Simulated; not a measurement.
Co vacancy (V_Co) in CoAl (Pm-3m) (start: the Co site; 54-site cell, 4×4×4 shifted sampling), charge 0. These are PBE, PAW (plane waves to 420 eV) values and carry that method's errors.

| Property | Result |
|---|---|
| total energy of the defect cell | -147823.2213 eV |
| total energy of the perfect cell | -152950.6518 eV |
| μ(Co) in hcp Co, ferromagnetic, atoms added −1 | -5126.1513 eV |
| Δμ(Co), Al-rich | -0.918 eV |

Task: Work out the formation energy.

Result: E_f = E(defect) − E(perfect) − Σ n μ = 5127.430 − (5127.069) = 0.36 eV.
